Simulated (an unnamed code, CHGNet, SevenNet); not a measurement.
## TaN (P-6m2, No. 187, 2 atoms in the cell; start mp-1459; a measured phase of this formula has another space group): properties by level of theory

```json
[
 {"level (code)": "CHGNet 0.3.0", "equilibrium lattice constant a (Å)": "2.937", "lattice parameter c (Å)": "2.922"},
 {"level (code)": "SevenNet-0", "equilibrium lattice constant a (Å)": "2.953", "lattice parameter c (Å)": "2.900"},
 {"level (code)": "SevenNet-l3i5", "equilibrium lattice constant a (Å)": "2.954", "lattice parameter c (Å)": "2.901"},
 {"level (code)": "PBE (unnamed code)", "equilibrium lattice constant a (Å)": "2.950", "lattice parameter c (Å)": "2.898"},
 {"level (code)": "PBE-D3(BJ) (unnamed code)", "equilibrium lattice constant a (Å)": "?", "lattice parameter c (Å)": "2.881"},
 {"level (code)": "r²SCAN+rVV10 (unnamed code)", "equilibrium lattice constant a (Å)": "2.930", "lattice parameter c (Å)": "2.880"}
]
```

Question: Complete the blanks.

Answer: 
- PBE-D3(BJ) (unnamed code), equilibrium lattice constant a (Å): 2.928

Caveats: the relaxation could not lower the start's symmetry, so the cell can be a saddle point above a distorted one (CHGNet 0.3.0, SevenNet-0, SevenNet-l3i5, PBE, PBE-D3(BJ), r²SCAN+rVV10). The unnamed code's density-functional and Hartree–Fock values are scalar-relativistic unless marked +SOC, with PAW data made under PBE.

Computed values are for the static lattice.

A start named mp-… is a Materials Project structure, which need not be a measured phase.
